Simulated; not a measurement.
Starting structure for CH3 on the 1x1 (111) surface of fcc Cu, one in a 2x2 cell, started at the site 'top Cu'.

```yaml
crystal:
  lattice:
    - [5.13360, 0.00000, 0.00000]
    - [-2.56680, 4.44582, 0.00000]
    - [0.00000, 0.00000, 25.50000]
  atoms:
    - { symbol: Cu, position: [0.16667, 0.33333, 0.37817] }
    - { symbol: Cu, position: [0.16667, 0.83333, 0.37817] }
    - { symbol: Cu, position: [0.66667, 0.33333, 0.37817] }
    - { symbol: Cu, position: [0.66667, 0.83333, 0.37817] }
    - { symbol: Cu, position: [0.33333, 0.16667, 0.45940] }
    - { symbol: Cu, position: [0.33333, 0.66667, 0.45940] }
    - { symbol: Cu, position: [0.83333, 0.16667, 0.45940] }
    - { symbol: Cu, position: [0.83333, 0.66667, 0.45940] }
    - { symbol: Cu, position: [0.00000, 0.00000, 0.54060] }
    - { symbol: Cu, position: [0.00000, 0.50000, 0.54060] }
    - { symbol: Cu, position: [0.50000, 0.00000, 0.54060] }
    - { symbol: Cu, position: [0.50000, 0.50000, 0.54060] }
    - { symbol: Cu, position: [0.16667, 0.33333, 0.62183] }
    - { symbol: Cu, position: [0.16667, 0.83333, 0.62183] }
    - { symbol: Cu, position: [0.66667, 0.33333, 0.62183] }
    - { symbol: Cu, position: [0.66667, 0.83333, 0.62183] }
    - { symbol: C, position: [0.16667, 0.33333, 0.70497] }
    - { symbol: H, position: [0.36731, 0.33333, 0.71948] }
    - { symbol: H, position: [0.16667, 0.53397, 0.71948] }
    - { symbol: H, position: [0.96603, 0.13269, 0.71948] }
```

Method: PBE (plane waves to 420 eV, PAW).

Slab: 20 atoms, 6.2 Å thick at the start under the adsorbate (thin: gaps and levels are the slab's own); k 6x6x1, smearing 0.1 eV, dipole-corrected; 8 atoms held, the rest relaxed; start symmetry kept, larger cells not searched; spin-polarised, no spin-orbit, no U, no dispersion correction. Held atoms (counted from 1): 1, 2, 3, 4, 5, 6, 7, 8.

Question: Which atoms move most when this structure relaxes, how far, and what energy is gained?

Answer: the energy falls by 0.11 eV. The run ends with a moment of 0.0 μB a cell. At the end it is bonded to Cu. In PBE this state lies 0.09 eV over the lowest of the starts that converged ('hollow Cu-Cu-Cu over Cu at depth 4.1 Å'). Moves over a fifth of the largest (Å, atoms counted from 1):

```csv
atom,Δx,Δy,Δz
Cu13,0.00,0.00,0.23
H18,0.00,-0.07,0.10
H19,0.06,0.04,0.10
H20,-0.06,0.03,0.10
C17,0.00,0.00,0.10
```

Path of the relaxation:

```json
[
 {"step": "1", "E − E_final (eV)": "0.109", "largest force component (eV/Å)": "1.161"},
 {"step": "2", "E − E_final (eV)": "0.055", "largest force component (eV/Å)": "0.796"},
 {"step": "3", "E − E_final (eV)": "0.000", "largest force component (eV/Å)": "0.058"},
 {"step": "4", "E − E_final (eV)": "0.000", "largest force component (eV/Å)": "0.029"}
]
```
